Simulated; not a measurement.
## Ag with two functionals, uniaxial strain ε_yy = −0.41 %

The parent structure is Ag in the fcc (Cu type) structure (space group Fm-3m, No. 225; a = 4.1483 Å; relaxed with 0.1 eV smearing). Axes: x, y, z lie along the cube axes.

(Cell as relaxed with PBE.)

Levels (PAW): PBE (420 eV, scalar-relativistic without spin-orbit coupling); r2SCAN (500 eV, without spin-orbit coupling).

Each level relaxes its own structure.

```json
[
 {"base": "volume per atom", "PBE": "17.85 Å³", "r2SCAN": "17.28 Å³"},
 {"base": "lattice parameter a", "PBE": "414.8 pm", "r2SCAN": "410.4 pm"},
 {"base": "band gap", "PBE": "zero", "r2SCAN": "zero"}
]
```

The change: the cell is compressed by 0.41 % along y with no lateral relaxation; the atoms relax in the strained cell.

| quantity | PBE | r2SCAN |
|---|---|---|
| stress (xx, yy, zz, yz, xz, xy; compression positive) | (0.3, 0.5, 0.3, 0.0, 0.0, 0.0) GPa | … |
| energy relative to the base (free energy F) | +0.1 meV/atom | … |
| shortest interatomic distance | 292.7 pm | … |

**Question.** Predict the r2SCAN column.

**Answer.** 
- stress (xx, yy, zz, yz, xz, xy; compression positive), r2SCAN: (0.4, 0.5, 0.4, 0.0, 0.0, 0.0) GPa
- energy relative to the base (free energy F), r2SCAN: +0.1 meV/atom
- shortest interatomic distance, r2SCAN: 289.6 pm

PBE's shortest interatomic distance lies 3.1 pm above r2SCAN's (1.1 %); the two agree on the energy relative to the base. Neither level is exact; r2SCAN is the comparison here, not a measurement.

Whether these cells are dynamically stable was not tested.
